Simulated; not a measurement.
Take PbF$_{2}$ in the fluorite structure (space group Fm-3m, No. 225; a = 6.0007 Å) as the base. Axes: x, y, z lie along the cube axes.

Level of theory: PBE (plane waves to 420 eV, PAW, no spin-orbit coupling).

Base values:

Smallest direct gap: 4.56 eV
Band gap: 4.42 eV

Now apply this change: the cell is compressed by 3.00 % along z with no lateral relaxation, atoms relaxed at fixed cell.

What happens to the energy relative to the base, smallest direct gap, band gap and stress?

The energy goes up by 5.4 meV/atom; the smallest direct gap drops by 0.03 eV to 4.53 eV; the band gap drops by 0.12 eV (4.42 eV → 4.30 eV); the stress (xx, yy, zz, yz, xz, xy; compression positive) is (1.62, 1.62, 3.22, 0.00, 0.00, 0.00) GPa.

Spin-orbit coupling, missing from the scalar runs, can matter with Pb. The cells carry an imposed strain or load. Whether these cells are dynamically stable was not tested.

The program is a quantum-chemistry and plane-wave code.
